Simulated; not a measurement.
Defect: K vacancy in K2GeF6 (P-3m1), charge state -1. Calculation: PBE, PAW (plane waves to 420 eV).

Cell of 72 host sites held at the relaxed PBE lattice; the Γ point alone; Fermi-Dirac width 0.01 eV, spin-restricted; finite-size errors left in. Energies are static. The charge state is imposed; whether it is stable for some Fermi level was not computed. Forms of the defect that were not tried may lie lower.

Barriers: single points on a 2×2×2 k-point mesh shifted by half a step along c at the bands' geometries.

The step: one K atom jumps into the vacancy from a nearby K site; the atom moves 3.96 Å along (-0.30, -0.61, -0.53) of the unit cell; the moving atom starts with neighbours 2 F at 2.79, F at 2.81, 2 F at 2.90, 2 F at 2.94, 2 F at 2.99, 2 F at 3.01, F at 3.45; 2 Ge at 3.56 Å and ends with 2 F at 2.79, F at 2.81, 2 F at 2.90, 2 F at 2.94, 2 F at 2.99, 2 F at 3.01, F at 3.45; 2 Ge at 3.56 Å.

Task: What is the computed migration barrier of this step (PBE, PAW)?

Result: 1.18 eV, the same both ways. At the saddle the moving atom has neighbours 2 F at 2.40, 2 F at 2.45 Å. The check of the saddle point's order was inconclusive, and it lies on a symmetry element of the cell, where a band can be held.
